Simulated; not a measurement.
**Fault energy of cubic Pd on sliding a {111} slip plane along <112>**

Cell of 9 layers at fixed height, atoms free along the normal alone. Materials are held in the type named, stable or not.

All values below come from PBE (plane waves to 420 eV, PAW). Scalar-relativistic, without spin–orbit coupling.

| slide (a/6<112>) | γ (mJ/m²) |
|---|---|
| 0.2 | ? |
| 0.4 | 180 |
| 0.5 | 210 |
| 0.6 | 220 |
| 0.8 | 180 |
| 1.25 | ? |
| 1.5 | 505 |
| 1.75 | 675 |

Fill in the missing entries.


- 1.25, γ (mJ/m²): 260
- 0.2, γ (mJ/m²): 75
